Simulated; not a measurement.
PbSe: biaxial strain −2.08 %, plane normal [111], relaxed out of plane

Consider PbSe in the rock salt structure (space group Fm-3m, No. 225; a = 6.102 Å). Axes: x, y, z lie along the cube axes.

Modification: compressive biaxial strain of 2.08 % in the plane normal to [111], as in epitaxy on a mismatched substrate; the out-of-plane cell vector and the atoms relax.

The values are results of PBEsol, no spin-orbit coupling, not measurements. Settings: 9×9×9 k-points, 0.05 eV Fermi–Dirac smearing.

```json
[
 {"quantity": "volume per atom", "base": "28.39 Å³", "changed": "27.84 Å³", "shift": "-0.55 Å³"},
 {"quantity": "space group", "base": "Fm-3m (No. 225)", "changed": "R-3m (No. 166)", "shift": "–"},
 {"quantity": "shortest interatomic distance", "base": "3.051 Å", "changed": "3.032 Å", "shift": "-0.019 Å"},
 {"quantity": "energy relative to the base (free energy F)", "base": "0 meV/atom", "changed": "+5.8 meV/atom", "shift": "+5.8 meV/atom"},
 {"quantity": "band gap", "base": "0.17 eV", "changed": "zero", "shift": "–"},
 {"quantity": "out-of-plane strain (rough)", "base": "–", "changed": "+2.26 %", "shift": "–"},
 {"quantity": "mean in-plane stress (compression positive) (rough)", "base": "–", "changed": "+1.6 GPa", "shift": "–"}
]
```

The mesh was chosen for an insulator and is coarse for the gapless case. Without a gap, meshes like the base's 9×9×9 leave anisotropic stresses uncertain by several tenths of a GPa, and small strain energies with them. With Pb present, leaving out spin-orbit coupling can change the band edges. Stability against distortions was not tested. All final runs are without spin polarisation. A zero or small gap of PbSe can be the functional's error rather than a property of the material.
